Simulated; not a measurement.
Consider a 32-atom cell of (Ge,Sn) started in the diamond structure, site fractions Ge 0.625, Sn 0.375, short-range order 0.00 among the nearest mixed sites of the first mixed sublattice (0 is random, a negative value favours unlike neighbours), space group P1 at the end. Its start:

```yaml
crystal:
  lattice:
    - [-6.10095, 6.09056, 6.09003]
    - [6.10640, -6.11726, 6.12218]
    - [6.09604, 6.11235, -6.11674]
  atoms:
    - { symbol: Ge, position: [0.01713, 0.28410, 0.76403] }
    - { symbol: Sn, position: [0.98276, 0.48167, 0.49348] }
    - { symbol: Ge, position: [0.99065, 0.75419, 0.24026] }
    - { symbol: Sn, position: [0.25345, 0.99784, 0.72715] }
    - { symbol: Sn, position: [0.01639, 0.99470, 0.01774] }
    - { symbol: Sn, position: [0.25828, 0.25824, 0.51476] }
    - { symbol: Ge, position: [0.26037, 0.50476, 0.23659] }
    - { symbol: Ge, position: [0.50517, 0.73427, 0.72927] }
    - { symbol: Ge, position: [0.25074, 0.74124, 0.02184] }
    - { symbol: Ge, position: [0.48853, 0.97778, 0.48900] }
    - { symbol: Sn, position: [0.49743, 0.23259, 0.25940] }
    - { symbol: Ge, position: [0.75393, 0.51471, 0.76870] }
    - { symbol: Ge, position: [0.50449, 0.52869, 0.99791] }
    - { symbol: Sn, position: [0.72821, 0.73538, 0.47296] }
    - { symbol: Ge, position: [0.73950, 0.99309, 0.26747] }
    - { symbol: Ge, position: [0.75589, 0.25280, 0.98989] }
    - { symbol: Ge, position: [0.26386, 0.50632, 0.00244] }
    - { symbol: Sn, position: [0.26990, 0.75013, 0.77765] }
    - { symbol: Ge, position: [0.24624, 0.98592, 0.46367] }
    - { symbol: Sn, position: [0.51393, 0.28224, 0.01254] }
    - { symbol: Ge, position: [0.25675, 0.27785, 0.26441] }
    - { symbol: Ge, position: [0.51457, 0.51287, 0.76104] }
    - { symbol: Ge, position: [0.48112, 0.73961, 0.48801] }
    - { symbol: Sn, position: [0.72948, 0.99546, 0.00939] }
    - { symbol: Ge, position: [0.49319, 0.97519, 0.25436] }
    - { symbol: Sn, position: [0.73715, 0.24557, 0.72554] }
    - { symbol: Ge, position: [0.74250, 0.50419, 0.52356] }
    - { symbol: Ge, position: [0.00524, 0.73280, 0.00310] }
    - { symbol: Ge, position: [0.75149, 0.75317, 0.23428] }
    - { symbol: Sn, position: [0.99115, 0.01288, 0.74601] }
    - { symbol: Ge, position: [0.98793, 0.22807, 0.49821] }
    - { symbol: Sn, position: [0.01256, 0.51168, 0.24534] }
```

The mixing enthalpy is taken against the end members in the diamond type, relaxed in the same cell and mesh.

These are PBE (plane waves to 420 eV, PAW) values and carry that method's errors. Spin–orbit coupling is left out. Its k-point mesh 3×3×3, Fermi–Dirac width 0.01 eV.

```csv
end member,weight,volume per atom (Å³),PBE gap (eV)
Ge,0.625,23.89,0.00
Sn,0.375,36.76,0.00
```

Problem. Predict the alloy's volume, bond lengths, mixing enthalpy and gap.

Solution. The volume per atom is 28.39 Å³, the Ge–Sn bonds (within 1.22 times the sum of covalent radii) comes out as 2.684 Å on average, from 2.642 to 2.734 (30) and the Ge–Ge bonds (within 1.22 times the sum of covalent radii) is 2.537 Å on average, from 2.495 to 2.579 (25). The Sn–Sn bonds (within 1.22 times the sum of covalent radii) is 2.827 Å on average, from 2.803 to 2.871 (9) and the mixing enthalpy per site of the mixed sublattice is 44 meV. The departure of the mean lattice parameter from Vegard's line is under 0.15 %, inside the noise of the relaxations. The PBE gap over the mesh and listed points off it is closed or nearly so.
